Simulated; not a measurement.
**A computed series for TlCl: pressure series**

The parent structure is TlCl in the CsCl type structure (space group Pm-3m, No. 221; a = 3.7692 Å).

Cell and atoms are relaxed at each pressure.

Level of theory: Kohn–Sham DFT with the PBEsol functional, run with PAW and 420 eV plane waves, no SOC.

```csv
pressure (GPa),volume per atom (Å³/atom)
-2,29.070
0,26.775
0.9,26.024
2.1,25.207
4.5,23.928
9,?
15,20.686
22.5,19.327
30,18.316
```

### Question
Fit the third-order Birch–Murnaghan form P(V) = (3B₀/2)[(V₀/V)^(7/3) − (V₀/V)^(5/3)]·[1 + (3/4)(B₀′ − 4)((V₀/V)^(2/3) − 1)] (squares taken in P) to the rows shown and predict the withheld row.

### Answer
Least squares on the printed values gives V₀ = 26.772 Å³/atom, B₀ = 30.3 GPa, B₀′ = 5.0; this predicts 22.229 Å³/atom, and the run gives 22.235 Å³/atom, 0.006 higher.

A case with no gap was solved on a k-mesh chosen for an insulator, which is coarse for it. Load acts through the strain it causes; cell and atoms are relaxed under it. No phonon test of stability was made. Competing high-pressure phases were not computed. The final runs are not spin-polarised.
